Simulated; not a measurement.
All values below come from PBE (plane waves to 420 eV, PAW).

Plane-averaged electrostatic potential energy along the normal, in eV from the Fermi level, for F on the 1x1 (111) surface of fcc Pt, one in a 2x1 cell, started at the site 'hollow Pt-Pt-Pt over Pt at depth 4.6 Å':

| z (Å) | V (eV) |
|---|---|
| 5.20 | 5.68 |
| 5.49 | 5.68 |
| 5.78 | 5.68 |
| 6.07 | 5.68 |
| 6.36 | 5.67 |
| 6.64 | 5.66 |
| 6.93 | 5.64 |
| 7.22 | 5.59 |
| 7.51 | 5.46 |
| 7.80 | 5.18 |
| 8.09 | 4.54 |
| 8.38 | 3.05 |
| 8.67 | -0.71 |
| 8.96 | -9.44 |
| 9.24 | -18.81 |
| 9.53 | -23.27 |
| 9.82 | -20.44 |
| 10.11 | -11.96 |
| 10.40 | -2.97 |
| 10.69 | 0.24 |
| 10.98 | -2.13 |
| 11.27 | -10.52 |
| 11.56 | -19.50 |
| 11.84 | -23.57 |
| 12.13 | -20.54 |
| 12.42 | -12.06 |
| 12.71 | -3.23 |
| 13.00 | -0.26 |
| 13.29 | -3.18 |
| 13.58 | -11.99 |
| 13.87 | -20.50 |
| 14.16 | -23.59 |
| 14.44 | -19.68 |
| 14.73 | -10.76 |
| 15.02 | -2.40 |
| 15.31 | -0.19 |
| 15.60 | -3.83 |
| 15.89 | -12.86 |
| 16.18 | -20.94 |
| 16.47 | -23.31 |
| 16.76 | -18.50 |
| 17.04 | -9.18 |
| 17.33 | -0.68 |
| 17.62 | 3.15 |
| 17.91 | 3.31 |
| 18.20 | 2.39 |
| 18.49 | 2.82 |
| 18.78 | 4.70 |
| 19.07 | 7.21 |
| 19.36 | 7.80 |
| 19.64 | 7.97 |
| 19.93 | 8.02 |
| 20.22 | 8.03 |
| 20.51 | 8.04 |
| 20.80 | 8.04 |
| 21.09 | 8.04 |
| 21.38 | 8.04 |
| 21.67 | 8.04 |
| 21.96 | 8.04 |
| 22.24 | 8.04 |
| 22.53 | 8.04 |
| 22.82 | 8.04 |

Set-up: 9 atoms, 6.9 Å thick at the start under the adsorbate (thin: gaps and levels are the slab's own); mesh 6x12x1; 0.1 eV smearing; dipole correction on; 4 atoms held, the rest relaxed; held to the start's symmetry, so lower structures may exist; no spin, no spin-orbit, no U, no dispersion correction. At the end it is bonded to Pt. In PBE it is, or lies within 0.03 eV of, the lowest of the starts that converged.

**Question.** The surface cell has an area of 13.65 Å². What dipole along the normal does the step between the two vacuum levels imply?

**Answer.** the top vacuum level lies 2.36 eV above the bottom one; p = −ε₀ A ΔV (ε₀ = 0.005526 e/(V·Å)) gives -0.18 e·Å a cell.
